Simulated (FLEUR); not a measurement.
A self-consistent single point of a sheet of MgI2 (3 atoms in the cell) with FLEUR.

Level of theory: FLEUR with PBE, all-electron FLAPW (FLEUR, film geometry), scalar-relativistic valence.

The change in words: lattice scaled in the plane by 0.98. Reference geometry:
```xyz
3
Lattice="4.2008 0.0000 0.0000 -2.1004 3.6380 0.0000 0.0000 0.0000 17.3351" Properties=species:S:1:pos:R:3 pbc="T T T"
Mg     0.0000     0.0000     8.6676
I      0.0000     2.4253    10.3351
I      2.1004     1.2127     7.0000
```

Reference input (self-consistent single point, DFT, PBE, all-electron FLAPW (FLEUR, film geometry), scalar-relativistic valence): Kmax = 4.5 1/bohr; GmaxXC = 22.5 1/bohr; xcFunctional = pbe; jspins = 1; l_soc = F; mode = gauss; fermiSmearingEnergy = 0.00499791 Htr; mesh (inpgen div1-3) = 9 9 1; inpgen gamma flag = false; Gmax = 22.5 1/bohr; numbands = 0; maxIterBroyd = 25. This run's input differs from it in these lines:

```diff
@@ -3,4 +3,4 @@
 &input film=t /
-7.9384015129 0.0000003972 0.0000000000
--3.9692011004 6.8748571770 0.0000000000
+7.7796342722 0.0000003996 0.0000000000
+-3.8898174822 6.7373607121 0.0000000000
 0.0000000000 0.0000000000 15.3024312055 12.3024312055
@@ -44,4 +44,4 @@
          <bravaisMatrixFilm>
-            <row-1>    7.9384015128999996     0.0000003972000000</row-1>
-            <row-2>   -3.9692011003999998     6.8748571770000000</row-2>
+            <row-1>    7.7796342722000000     0.0000003996000000</row-1>
+            <row-2>   -3.8898174821999998     6.7373607121000001</row-2>
          </bravaisMatrixFilm>
```

Output, abridged:

```
 Iteration:     1   Distance:       5.20389782 me/bohr^3
 Iteration:     2   Distance:       4.92254193 me/bohr^3
 Iteration:     3   Distance:       1.26510338 me/bohr^3
 Iteration:     4   Distance:       0.32459436 me/bohr^3
 Iteration:     5   Distance:       0.29263879 me/bohr^3
   [... 12 lines left out ...]
 Iteration:    18   Distance:       0.00005652 me/bohr^3
 Iteration:    19   Distance:       0.00001654 me/bohr^3
 Iteration:    20   Distance:       0.00001474 me/bohr^3
 Iteration:    21   Distance:       0.00000552 me/bohr^3
 Automatically reducing atom displacements because MT spheres crash into each other!
 Reset of history
 Run finished successfully
 Stop message:
   Structural relaxation: new displacements generated

[file out, last iteration]
             iter=     22
[...]
          vacuum :                            -0.0086473161
 9990nmzxy=  100
 9992nmzdiff=  153
          vacuum :                            -0.0697355965
          total density-effective poten   -2.4110794452E+04
          vacuum :                            -0.0554483855
          total charge density-energy d   -3.7981469892E+02
 Updated energy parameters for spin:           1
[...]
 fermi energy and band-weighting factors:
    0.235601    0.244946    0.264014

[...]
FERMIE:
          first approx. to ef    (T=0)  :  -0.233063 htr   (energy of the highest occ. eigenvalue)
          number of occ. states  (T=0)  :        336
   [... lines left out ...]
          total moment                 =     0.00000
 Direct bandgap for spin            1 :   0.15311588622375577       Htr
 ---->    free energy=                    -14438.4275570161 htr
   [... lines left out ...]
      extrapolation for T->0
 ---->    total electron energy=          -14438.4275570161 htr
 ***** TOTAL FORCES ON ATOMS *****
 TOTAL FORCE FOR ATOM TYPE=  1  X=  0.000   Y=  0.000   Z=  0.000
                       FX_TOT= 0.000000 FY_TOT= 0.000000 FZ_TOT= 0.000000
 TOTAL FORCE FOR ATOM TYPE=  2  X=  3.890   Y= -2.246   Z=  3.151
                       FX_TOT= 0.000000 FY_TOT= 0.000000 FZ_TOT= 0.146354
```

The run converged in 21 iterations. FLEUR gives forces in its relaxation mode, with a further iteration, so its stop message speaks of a relaxation. Against the reference run the free energy rises by 7.7 meV/atom, and the gap on the mesh moves little (3.717 to 3.716 eV). The largest printed force goes from 19.313 to 7.526 eV/Å, but these forces are a numerical artefact and not a response to the strain: the Mg–I bonds are near their normal length in both cells, where no such forces can act.

The starting cell was generated: these elements placed on a structure prototype, without a prior relaxation; it need not be a known phase or ordering of this composition. Its lattice was rescaled in the plane by a random factor within 2.5 % of one. For this run, on top of that: lattice scaled in the plane by 0.98. Spin-orbit coupling is off. Values depend on the basis (sphere radii, cutoffs, local orbitals), which need not be converged. The printed forces, and the atom displacements made from them, should not be used.

Cost on one core of a shared machine: roughly 6 min.
